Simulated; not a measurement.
Start from TiN in the rock salt structure (space group Fm-3m, No. 225; a = 4.2476 Å; relaxed with 0.1 eV smearing). Axes: x, y, z lie along the cube axes.

Computed with PBE, no spin-orbit coupling.

Base values:

The shortest interatomic distance is 4.013 bohr.

Modification: uniaxial strain ε_xx = +2.88 %, all other strain components held at zero, atoms relaxed at fixed cell.

Task: What happens to the stress, energy relative to the base and shortest interatomic distance?

Result: The stress (xx, yy, zz, yz, xz, xy; compression positive) comes out as (-14.0, -3.4, -3.4, 0.0, 0.0, 0.0) GPa; the energy goes up by 13 meV/atom; the shortest interatomic distance is still 4.013 bohr.

Stability against distortions was not tested. The final runs are not spin-polarised. An odd electron count without spin: TiN.
